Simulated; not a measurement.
The reference is TiC in the rock salt structure (space group Fm-3m, No. 225; a = 4.333 Å; relaxed with 0.1 eV smearing). Axes: x, y, z lie along the cube axes.

Calculations: PBE, PAW, 420 eV (no spin-orbit coupling).

Base values:

| Quantity | Value |
|---|---|
| Shortest interatomic distance | 2.167 Å |

The change: compressive biaxial strain of 0.42 % in the plane normal to [111], as in epitaxy on a mismatched substrate; the out-of-plane cell vector and the atoms relax.

Q: Predict the new out-of-plane strain, in-plane stress and shortest interatomic distance.

A: The out-of-plane strain comes out as +0.24 %; the mean in-plane stress (compression positive) comes out as +2.3 GPa; the shortest interatomic distance shrinks by 0.0043 Å to 2.162 Å.

Stability against distortions was not tested. All final runs are without spin polarisation.
